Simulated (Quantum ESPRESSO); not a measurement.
Quantum ESPRESSO 7.5, DFT, PBE, plane waves, PseudoDojo 0.5 standard norm-conserving PBE (local tails restored to the Coulomb form): wurtzite GaN, 4 atoms. Basis and mesh were picked for this test and aren't claimed converged.

```yaml
cell: 3.19, 3.19, 5.18 Å; 90, 90, 120°
task: scf
k mesh: 12×12×6
ecutwfc: 84 Ry
ecutrho: 336 Ry
occupations: fixed
noinv: true
conv_thr: 4e-09 Ry
tprnfor: true
tstress: false
k-point pools (-nk): 16
diagonalization: david (default)
mixing_mode: plain (default)
mixing_beta: 0.7 (default)
mixing_ndim: 8 (default)
k-points computed: 114
bands: 18
electrons: 36
G-vectors of the density: 32199
FFT grid: 36×36×60
symmetry_operations: 12
```

Machine: one whole node, Intel Xeon 6 (Granite Rapids), 96 cores on 1 socket, 2 hardware threads a core, 3 L3 cache groups, 3 NUMA nodes.

Run on 96 ranks, it takes 4.8 s from launch to exit:

```bash
OMP_NUM_THREADS=1 mpirun -np 96 pw.x -nk 16 -in pw.in
```

From its output:

```
     Parallel version (MPI & OpenMP), running on      96 processor cores
     Number of MPI processes:                96
     Threads/MPI process:                     1
     K-points division:     npool     =      16
     R & G space division:  proc/nbgrp/npool/nimage =       6
     Subspace diagonalization in iterative solution of the eigenvalue problem:
     a serial algorithm will be used
     Using Slab Decomposition
     number of atoms/cell      =            4
     number of electrons       =        36.00
     number of Kohn-Sham states=           18
     kinetic-energy cutoff     =      84.0000  Ry
     charge density cutoff     =     336.0000  Ry
     scf convergence threshold =      4.0E-09
     mixing beta               =       0.7000
     number of iterations used =            8  plain     mixing
     12 Sym. Ops. (no inversion) found ( 6 have fractional translation)
     number of k points=   114
     Dense  grid:    32199 G-vectors     FFT dimensions: (  36,  36,  60)
     Estimated max dynamical RAM per process >       9.21 MB
     Estimated total dynamical RAM >     766.51 MB
...
     init_run     :      0.27s CPU      0.29s WALL (       1 calls)
     electrons    :      2.75s CPU      3.59s WALL (       1 calls)
     forces       :      0.01s CPU      0.01s WALL (       1 calls)

     Called by init_run:
     wfcinit      :      0.04s CPU      0.05s WALL (       1 calls)
     potinit      :      0.03s CPU      0.03s WALL (       1 calls)
     hinit0       :      0.18s CPU      0.19s WALL (       1 calls)

     Called by electrons:
     c_bands      :      2.23s CPU      2.90s WALL (      29 calls)
     sum_band     :      0.37s CPU      0.52s WALL (      29 calls)
     v_of_rho     :      0.09s CPU      0.10s WALL (      30 calls)
     mix_rho      :      0.02s CPU      0.02s WALL (      29 calls)

     Called by c_bands:
     init_us_2    :      0.06s CPU      0.07s WALL (     480 calls)
     cegterg      :      1.80s CPU      2.46s WALL (     232 calls)

     Called by *egterg:
     cdiaghg      :      0.14s CPU      0.16s WALL (     690 calls)
     h_psi        :      1.51s CPU      2.13s WALL (     698 calls)
     g_psi        :      0.01s CPU      0.02s WALL (     458 calls)

     Called by h_psi:
     h_psi:calbec :      0.07s CPU      0.09s WALL (     698 calls)
     vloc_psi     :      1.40s CPU      1.98s WALL (     698 calls)
     add_vuspsi   :      0.04s CPU      0.05s WALL (     698 calls)

     General routines
     calbec       :      0.07s CPU      0.09s WALL (     730 calls)
     fft          :      0.19s CPU      0.20s WALL (     310 calls)
     ffts         :      0.00s CPU      0.01s WALL (      29 calls)
     fftw         :      1.58s CPU      2.24s WALL (   24038 calls)

     Parallel routines

     PWSCF        :      3.10s CPU      3.97s WALL
```

Each time is the median wall time of two to five repeats, run one at a time on the otherwise empty machine; start-up is included. Unless noted, each process is bound to its own block of adjacent cores. The build: conda-forge: Open MPI 5.0, OpenMP, OpenBLAS 0.3.34 (pthreads), FFTW, ScaLAPACK, ELPA; another build can shift the numbers. Scratch files lie in a memory file system.

Task: What holds this run back, and which change relieves it on the same cores with the result kept within 1.0 meV/atom in energy, 10 meV/Å in forces (largest component)?

Result: The largest part is FFTs of H·ψ (vloc_psi), 41 % of the time from launch to exit. One change that relieves it (others may too): going from noinv = true to noinv = false (default), the fastest among the values tried that keep the result: 4.8 s to 3.1 s (1.6× as fast). The largest move is in FFTs of H·ψ (vloc_psi): 2.0 s to 1.1 s. SCF iterations go from 29 to 24. These two results differ by: energy equal as printed, forces (largest component) 0.035 meV/Å. Others tried: -nk 96, noinv = false (default), nosym = true (10 s); noinv = false (default), nosym = true (13 s); -nk 96, noinv = true, nosym = true (16 s). Launch, exit and the like take 0.82 s of the 3.1 s.
